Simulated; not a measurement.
For LaAlO3 (model structure, started from the R-3c-perovskite type, R-3c, No. 167, 10 atoms in the cell), PBE (PAW) gives:

| Quantity | Result |
|---|---|
| equilibrium lattice constant a | 5.413 Å |
| lattice parameter c | 13.192 Å |

Q: What does r²SCAN (plane waves, PAW) give for the same quantities?

A: 
- lattice constant a: 5.367 Å (falls by 0.8 %)
- lattice parameter c: 13.107 Å (drops by 0.6 %)

Changes are worked out from the printed values.

Unless a cell is named, each level is at its own relaxed cell (PBE 11.16, r²SCAN 10.90 Å³/atom).

The program's density-functional and Hartree–Fock values are scalar-relativistic unless marked +SOC, with PAW data made under PBE.

A model structure was made by putting elements into a prototype or built by hand; here it ended with the formula and space group of a phase in our tables.
